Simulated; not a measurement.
Defect migration in Li2Se (Fm-3m): Li vacancy, charge state -1. All values below come from PBE, PAW (plane waves to 420 eV).

Cell of 96 host sites held at the relaxed PBE lattice; the Γ point alone; Fermi-Dirac width 0.01 eV, spin-restricted; finite-size errors left in. Static, classical nuclei. The charge state is imposed; whether it is stable for some Fermi level was not computed. Forms of the defect that were not tried may lie lower.

Image 1 of the converged band (one Li atom jumps into the vacancy from a nearby Li site), 0.079 eV above the start, with the true forces in eV/Å:

```xyz
95
Lattice="12.011 0.000 0.000 0.000 12.011 0.000 0.000 0.000 12.011" Properties=species:S:1:pos:R:3:forces:R:3 pbc="T T T"
Li     1.495     1.499    10.427    0.0007    0.0006    0.0160
Li     1.495     7.506     4.499    0.0002    0.0021   -0.0033
Li     1.494     7.504    10.511    0.0027    0.0031   -0.0031
Li     7.500     1.501     4.499   -0.0014   -0.0011   -0.0033
Li     7.501     1.500    10.511   -0.0007    0.0007   -0.0040
Li     7.501     7.506     4.499   -0.0011   -0.0014   -0.0017
Li     7.501     7.506    10.505   -0.0008   -0.0004    0.0016
Li     1.512     4.375     4.484   -0.0039   -0.0200   -0.0022
Li     1.485     4.489    10.499    0.0055   -0.0012   -0.0048
Li     1.475    10.641     4.483    0.0058    0.0195    0.0006
Li     1.507    10.520    10.500   -0.0064    0.0042   -0.0067
Li     7.511     4.495     4.504    0.0009   -0.0004   -0.0029
Li     7.503     4.504    10.510   -0.0001    0.0011   -0.0029
Li     7.486    10.517     4.504    0.0040   -0.0018   -0.0024
Li     7.500    10.506    10.509   -0.0031    0.0005   -0.0016
Se     0.005     0.010    -0.004   -0.0022   -0.0022   -0.0002
Se    -0.131    -0.122     6.025    0.0248    0.0222    0.0156
Se    -0.013     6.010    -0.018    0.0021    0.0047   -0.0067
Se     0.004     5.997     6.001   -0.0018   -0.0065   -0.0054
Se     6.007    -0.008    -0.018    0.0027    0.0000   -0.0060
Se     5.989     0.009     6.001   -0.0054   -0.0001   -0.0033
Se     6.003     6.008    -0.003   -0.0029   -0.0022   -0.0005
Se     6.022     6.028     6.006   -0.0005    0.0002   -0.0018
Li     1.462     4.493     1.497    0.0007    0.0008   -0.0026
Li     1.544     4.488     7.506    0.0028    0.0188   -0.0075
Li     1.529    10.517     1.496   -0.0014   -0.0005   -0.0026
Li     1.446    10.531     7.506   -0.0024   -0.0157   -0.0078
Li     7.496     4.501     1.501    0.0019   -0.0016   -0.0034
Li     7.518     4.496     7.500   -0.0010    0.0000   -0.0026
Li     7.504    10.510     1.500    0.0001    0.0004   -0.0018
Li     7.481    10.516     7.498    0.0001   -0.0006   -0.0011
Li     1.496     1.501     1.660   -0.0024   -0.0007    0.0045
Li     1.480     1.515     6.911    0.0064   -0.0073    0.2791
Li     1.496     7.506     1.493   -0.0017   -0.0008   -0.0012
Li     1.496     7.508     7.504   -0.0014    0.0004   -0.0018
Li     7.501     1.500     1.494   -0.0017   -0.0003   -0.0020
Li     7.497     1.500     7.504    0.0013    0.0012   -0.0024
Li     7.504     7.506     1.505   -0.0038   -0.0007   -0.0072
Li     7.501     7.505     7.506   -0.0002    0.0001    0.0006
Se    -0.063     3.058     2.955   -0.0080    0.0089   -0.0214
Se    -0.004     2.998     8.962    0.0122   -0.0101   -0.0098
Se    -0.009     9.004     2.988    0.0055    0.0053    0.0039
Se    -0.014     8.994     9.024   -0.0011   -0.0050   -0.0052
Se     6.002     3.003     2.988   -0.0071   -0.0022    0.0031
Se     6.013     3.010     9.024    0.0018   -0.0023   -0.0049
Se     6.010     8.997     2.997    0.0031   -0.0013   -0.0014
Se     6.001     9.006     9.006   -0.0031   -0.0006   -0.0048
Li     4.489     1.466     1.497    0.0011    0.0021   -0.0032
Li     4.475     1.548     7.509    0.0166    0.0053   -0.0115
Li     4.498     7.503     1.500   -0.0030   -0.0013   -0.0026
Li     4.491     7.525     7.500   -0.0012    0.0007   -0.0038
Li    10.513     1.534     1.498   -0.0005   -0.0026   -0.0054
Li    10.516     1.452     7.507   -0.0157   -0.0047   -0.0089
Li    10.507     7.510     1.500   -0.0011   -0.0028   -0.0023
Li    10.512     7.488     7.500   -0.0020   -0.0009   -0.0026
Li     4.485     4.491     1.493   -0.0012   -0.0023    0.0008
Li     4.538     4.544     7.527   -0.0080   -0.0086   -0.0071
Li     4.505    10.502     1.494    0.0041   -0.0044   -0.0093
Li     4.482    10.524     7.497    0.0016   -0.0004   -0.0076
Li    10.497     4.509     1.494   -0.0046    0.0036   -0.0075
Li    10.518     4.489     7.494   -0.0005    0.0001   -0.0058
Li    10.516    10.523     1.493    0.0014   -0.0001    0.0015
Li    10.460    10.467     7.527    0.0102    0.0104   -0.0065
Se     3.053    -0.058     2.952    0.0074   -0.0048   -0.0181
Se     2.994     0.002     8.966   -0.0095    0.0064   -0.0092
Se     2.999     6.009     2.987   -0.0052   -0.0047    0.0044
Se     3.005     6.020     9.024   -0.0024   -0.0004   -0.0060
Se     8.998    -0.003     2.987    0.0056    0.0043    0.0064
Se     8.986    -0.009     9.023   -0.0009   -0.0039   -0.0027
Se     8.993     6.013     2.997   -0.0046    0.0051   -0.0024
Se     9.001     6.005     9.006    0.0029    0.0009   -0.0051
Li     4.531     4.539     4.493   -0.0085   -0.0117    0.0088
Li     4.490     4.495    10.524   -0.0007   -0.0010   -0.0036
Li     4.487    10.520     4.479    0.0022   -0.0036   -0.0059
Li     4.489    10.517    10.486   -0.0021    0.0049   -0.0082
Li    10.513     4.492     4.481   -0.0001    0.0018   -0.0098
Li    10.513     4.492    10.484    0.0022   -0.0009   -0.0064
Li    10.466    10.473     4.494    0.0123    0.0113    0.0076
Li    10.512    10.516    10.525    0.0009    0.0030   -0.0069
Li     4.365     1.518     4.485   -0.0196   -0.0047   -0.0037
Li     4.486     1.488    10.501   -0.0039    0.0066   -0.0075
Li     4.490     7.520     4.504   -0.0005   -0.0025   -0.0028
Li     4.500     7.507    10.509    0.0016    0.0030   -0.0009
Li    10.632     1.481     4.484    0.0198    0.0064   -0.0026
Li    10.517     1.510    10.500    0.0006   -0.0051   -0.0068
Li    10.511     7.492     4.503    0.0000    0.0046   -0.0020
Li    10.502     7.503    10.509   -0.0004   -0.0012   -0.0017
Se     2.986     2.991    -0.004    0.0013    0.0028   -0.0011
Se     3.116     3.125     6.024   -0.0236   -0.0272    0.0192
Se     3.003     8.999    -0.018   -0.0016   -0.0049   -0.0058
Se     2.986     9.018     6.001    0.0004    0.0013   -0.0044
Se     8.995     3.007    -0.018   -0.0014    0.0020   -0.0042
Se     9.009     2.991     6.000    0.0048    0.0018   -0.0026
Se     8.999     9.004    -0.003    0.0040    0.0032   -0.0015
Se     8.978     8.983     6.006    0.0023    0.0053   -0.0036
```
